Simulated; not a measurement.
## Work function of Na(110) slab by several functionals

All runs by the program (plane waves, PAW, no spin-orbit coupling): 7 layers on the in-plane lattice of PBE, ions relaxed at each level.

```json
[
 {"level": "LDA", "work function (eV)": "2.93"},
 {"level": "PBE", "work function (eV)": "2.80"},
 {"level": "PBEsol", "work function (eV)": "[?]"},
 {"level": "r2SCAN", "work function (eV)": "[?]"}
]
```

Question: Some entries are withheld; supply them.

Answer: 
- PBEsol, work function (eV): 2.82
- r2SCAN, work function (eV): 2.82

Question: Which level lies nearest to measurement, and on which side does PBE miss?

Answer: Measured (a polycrystalline sample, not this face): 2.75 eV (measured; Richard Tran, Xiang-Guo Li, Joseph H. Montoya et al., Surface Science (2019), arXiv:1902.07811). Misses: LDA +0.18, PBE +0.05, PBEsol +0.07, r2SCAN +0.07 eV. Nearest is PBE, though measured values of one face scatter by 0.1 eV or more.

The program is an electronic-structure code.
